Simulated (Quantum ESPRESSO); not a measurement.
A self-consistent single point of CaSi3Pt (I4mm, 5 atoms in the cell) with Quantum ESPRESSO.

Method of the run: LDA (PZ), GBRV 1.5 ultrasoft (LDA) pseudopotentials (plane waves; Quantum ESPRESSO).

The change in words: lattice scaled by 0.98. Reference geometry:
```xyz
5
Lattice="2.1151 -2.1151 4.9216 2.1151 2.1151 4.9216 -2.1151 -2.1151 4.9216" Properties=species:S:1:pos:R:3 pbc="T T T"
Ca     0.0000     0.0000     0.0198
Si     0.0000     0.0000     3.9610
Si     0.0000     2.1151     2.5726
Si    -2.1151     0.0000     2.5726
Pt     0.0000     0.0000     6.3417
```

Reference input (self-consistent single point, DFT, LDA (PZ), plane waves, GBRV 1.5 ultrasoft (LDA) pseudopotentials): ecutwfc = 40 Ry; ecutrho = 320 Ry; occupations = smearing; smearing = fermi-dirac; degauss = 0.0099958 Ry; potentials = {Ca: ca_lda_v1.uspp.F.UPF, Si: si_lda_v1.uspp.F.UPF, Pt: pt_lda_v1.4.uspp.F.UPF}; K_POINTS = automatic 9 9 9 0 0 0; conv_thr = 1e-10 Ry; mixing_beta = 0.5. This run's input differs from it in these lines:

```diff
@@ -10,4 +10,4 @@
    ibrav = 7
-   celldm(1) = 7.9940328360
-   celldm(3) = 2.326878253346
+   celldm(1) = 7.8341506675
+   celldm(3) = 2.326878702371
    nat = 5
```

Output (repeated stretches shortened):

```
     Self-consistent Calculation

     iteration #  1     ecut=    40.00 Ry     beta= 0.50

     negative rho (up, down):  1.661E-01 0.000E+00

     total energy              =    -313.76345754 Ry
     estimated scf accuracy    <       2.22060219 Ry

     iteration #  2     ecut=    40.00 Ry     beta= 0.50

     negative rho (up, down):  1.700E-01 0.000E+00

     total energy              =    -314.58114603 Ry
     estimated scf accuracy    <       2.68595969 Ry

     iteration #  3     ecut=    40.00 Ry     beta= 0.50

     negative rho (up, down):  1.692E-01 0.000E+00

     total energy              =    -314.83661925 Ry
     estimated scf accuracy    <       0.11521476 Ry

   [... 8 blocks of this kind left out ...]

     iteration # 12     ecut=    40.00 Ry     beta= 0.50

     negative rho (up, down):  1.681E-01 0.000E+00

     total energy              =    -314.87693051 Ry
     estimated scf accuracy    <          4.1E-10 Ry

     iteration # 13     ecut=    40.00 Ry     beta= 0.50

     negative rho (up, down):  1.681E-01 0.000E+00
     End of self-consistent calculation

     the Fermi energy is    12.2162 ev

!    total energy              =    -314.87693051 Ry
     estimated scf accuracy    <          2.5E-11 Ry
     smearing contrib. (-TS)   =      -0.00610795 Ry
     internal energy E=F+TS    =    -314.87082256 Ry

     convergence has been achieved in  13 iterations

     negative rho (up, down):  1.681E-01 0.000E+00

     Forces acting on atoms (cartesian axes, Ry/au):

     atom    1 type  1   force =     0.00000000    0.00000000   -0.00242796
     atom    2 type  2   force =     0.00000000    0.00000000    0.00045792
     atom    3 type  2   force =     0.00000000    0.00000000    0.00576308
     atom    4 type  2   force =    -0.00000000    0.00000000    0.00576308
     atom    5 type  3   force =     0.00000000    0.00000000   -0.00955612

     Total force =     0.012800     Total SCF correction =     0.000005

     negative rho (up, down):  1.681E-01 0.000E+00
          total   stress  (Ry/bohr**3)                   (kbar)     P=       30.25
   0.00021405  -0.00000000   0.00000000           31.49       -0.00        0.00
   0.00000000   0.00021405   0.00000000            0.00       31.49        0.00
  -0.00000000   0.00000000   0.00018884           -0.00        0.00       27.78

   JOB DONE.
```

The run converged in 13 iterations. Against the reference run the free energy falls by 4.1 meV/atom, the pressure goes from -4.29 to 3.03 GPa and the largest force goes from 0.088 to 0.246 eV/Å.

The starting cell comes from a database of computed structures (which also holds hypothetical and non-ambient phases and stackings), without a prior relaxation at this level. For this run, on top of that: lattice scaled by 0.98. Spin polarisation is off. With a pressure of about 3 GPa the cell is away from its equilibrium volume at this level.

Cost on one core of a shared machine: roughly 2 min.
